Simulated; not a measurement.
A 31-atom cell of Rh vacancy + Pt on the Rh site in fcc Rh, charge 0, off equilibrium (a step of a relaxation). Level of theory: PBE, PAW (plane waves to 420 eV). 6×6×6 shifted k-points, no spin polarisation. The relaxation began from host sites. No random moves were made, so the site's symmetry is held.

```
31
Lattice="7.660 0.000 0.000 0.000 7.660 0.000 0.000 0.000 7.660" Properties=species:S:1:pos:R:3 pbc="T T T"
Pt     0.000     1.915     1.915
Rh     1.915     0.000     1.915
Rh     1.915     1.915     0.000
Rh     0.000     0.000     3.830
Rh     0.000     1.915     5.745
Rh     1.915     0.000     5.745
Rh     1.915     1.915     3.830
Rh     0.000     3.830     0.000
Rh     0.000     5.745     1.915
Rh     1.915     3.830     1.915
Rh     1.915     5.745     0.000
Rh     0.000     3.830     3.830
Rh     0.000     5.745     5.745
Rh     1.915     3.830     5.745
Rh     1.915     5.745     3.830
Rh     3.830     0.000     0.000
Rh     3.830     1.915     1.915
Rh     5.745     0.000     1.915
Rh     5.745     1.915     0.000
Rh     3.830     0.000     3.830
Rh     3.830     1.915     5.745
Rh     5.745     0.000     5.745
Rh     5.745     1.915     3.830
Rh     3.830     3.830     0.000
Rh     3.830     5.745     1.915
Rh     5.745     3.830     1.915
Rh     5.745     5.745     0.000
Rh     3.830     3.830     3.830
Rh     3.830     5.745     5.745
Rh     5.745     3.830     5.745
Rh     5.745     5.745     3.830
```

Problem. Which atoms (counted from 1) feel the largest forces, and how much energy is released by the end of this relaxation?

Solution. 
```csv
atom,Fx,Fy,Fz,size (eV/Å)
Pt1,0.00,-0.37,-0.37,0.52
Rh12,0.00,0.27,0.27,0.39
```
Relaxation lowers the energy by 0.041 eV.
